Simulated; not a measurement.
A computed series for ZnS: carrier doping

Start from ZnS in the wurtzite structure (space group P6_3mc, No. 186).

```xyz
4
Lattice="3.8451 0.0000 0.0000 -1.9226 3.3300 0.0000 0.0000 0.0000 6.3057" Properties=species:S:1:pos:R:3 pbc="T T T"
Zn     1.9226     1.1100     6.3047
Zn     0.0000     2.2200     3.1519
S      1.9226     1.1100     3.9432
S      0.0000     2.2200     0.7904
```

Carriers are added at fixed cell with a uniform background; the Fermi–Dirac width is that of 300 K.

Computed with PBE, scalar-relativistic without spin-orbit coupling.

Notes on the quantities. Fermi level from band edge: Fermi level relative to the doped band's edge (positive inside the band; to 0.05 eV).

```json
[
 {"change": "undoped", "gap between the host's bands": "2.08 eV", "Fermi level from band edge": "–"},
 {"change": "electrons 1.0×10^21 cm⁻³", "gap between the host's bands": "2.05 eV", "Fermi level from band edge": "+1.15 eV"},
 {"change": "electrons 1.5×10^21 cm⁻³", "gap between the host's bands": "2.05 eV", "Fermi level from band edge": "+1.25 eV"},
 {"change": "electrons 2.0×10^21 cm⁻³", "gap between the host's bands": "2.04 eV", "Fermi level from band edge": "+1.35 eV"},
 {"change": "electrons 7.0×10^21 cm⁻³", "gap between the host's bands": "1.94 eV", "Fermi level from band edge": "+1.65 eV"},
 {"change": "holes 1.0×10^21 cm⁻³", "gap between the host's bands": "2.11 eV", "Fermi level from band edge": "+0.20 eV"},
 {"change": "holes 1.5×10^21 cm⁻³", "gap between the host's bands": "2.12 eV", "Fermi level from band edge": "+0.20 eV"},
 {"change": "holes 2.0×10^21 cm⁻³", "gap between the host's bands": "2.14 eV", "Fermi level from band edge": "+0.25 eV"},
 {"change": "holes 7.0×10^21 cm⁻³", "gap between the host's bands": "2.28 eV", "Fermi level from band edge": "+0.55 eV"}
]
```

Charged cell with a jellium background: band edges are those of the host's band count, energies are not comparable with the neutral cell, and many-body gap narrowing is missing. Stability against distortions was not tested.
